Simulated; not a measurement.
Base system: Cu₃N (space group Pm-3m, No. 221; a = 3.787 Å). Axes: x, y, z lie along the cube axes.

Method: Kohn–Sham DFT with the r2SCAN functional, run with PAW and 500 eV plane waves, spin-orbit coupling left out.

Base values:

| Property | Value |
|---|---|
| Valley order | M along ⟨110⟩ 0.23 eV; Γ 1.21 eV |
| Shortest interatomic distance | 1.894 Å |

It is then changed as follows: tensile biaxial strain of 4.80 % in the plane normal to [111], as in epitaxy on a mismatched substrate; the out-of-plane cell vector and the atoms relax.

### Question
How does this affect the valley order?

### Answer
The valley order (the lowest conduction-band minima on the path, energy above the VBM, named in the base's zone) changes from M along ⟨110⟩ 0.23 eV; Γ 1.21 eV to M along [110] 0.01 eV; R along [111] 0.27 eV; Γ 0.76 eV; X along [100] 1.37 eV.

### Question
Estimate the effect on the energy relative to the base.

### Answer
The energy goes up by 17 meV/atom.

### Question
What happens to the shortest interatomic distance?

### Answer
The shortest interatomic distance goes up by 0.019 Å, from 1.894 Å to 1.913 Å.

The levels and masses belong to the bands next to the band gap. No phonon test of stability was made. The final runs are not spin-polarised.
